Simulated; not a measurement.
The starting structures come from a database of crystals and need not be the phases stable at ambient conditions.

By PBEsol, the system below comes out a metal.

Given:

```yaml
crystal:
  lattice:
    - [3.60266, 0.00000, 0.00000]
    - [-1.80133, 3.12000, 0.00000]
    - [0.00000, 0.00000, 5.01119]
  atoms:
    - { symbol: Ni, position: [0.00000, 0.00000, 0.00000] }
    - { symbol: Ni, position: [0.00000, 0.00000, 0.50000] }
    - { symbol: As, position: [0.33333, 0.66667, 0.25000] }
    - { symbol: As, position: [0.66667, 0.33333, 0.75000] }
```

The cell is taken as given; by PBEsol it stands under a pressure of -2.3 GPa.

The current flows along the normal of the first two printed cell vectors, the (001) plane of the conventional cell. No spin-orbit coupling; the value is a mean over 0.1 eV about the Fermi level.

### Question
Compute, with PBEsol, the ballistic conductance per area.

### Answer
0.98 × 10¹⁵ S/m² for both spins.
